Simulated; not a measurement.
C interstitial started as a split pair with N in zinc-blende BN (start: split with N; 64-site cell, 2×2×2 shifted sampling). These are PBE, PAW (plane waves to 420 eV) values and carry that method's errors. Total energies of the localised charge states, counted from that of charge +1, and their image corrections (point charge with alignment); the host's valence-band maximum lies at 11.049 eV on the cells' energy zero and its gap is 4.46 eV.

```csv
charge,moment (μB),E − E(first) (eV),correction (eV)
+1,1.0,0.000,0.601
0,0.0,13.375,0.000
−1,1.0,27.709,0.126
```

**Question.** Derive the transition levels above the valence-band maximum and say which of them are thermodynamic.

**Answer.** A level is the Fermi energy at which two charges have equal formation energy: ε(q/q′) = [E(q′) + corr(q′) − E(q) − corr(q)] / (q − q′) − E_VBM.
ε(+1/0) = [(13.375 + 0.000) − (0.000 + 0.601)] / 1 − 11.049 = 1.72 eV
ε(0/−1) = [(27.709 + 0.126) − (13.375 + 0.000)] / 1 − 11.049 = 3.41 eV
Thermodynamic levels at least 0.1 eV inside the gap: (+1/0) at 1.72 eV; (0/−1) at 3.41 eV. They hold to tenths of an eV in this cell. Only the charges listed were compared. Charge +2 has its level within 0.1 eV of a band edge or past it. The geometries come from one start. Flagged in the runs: a strain field that reaches the edge of the cell.
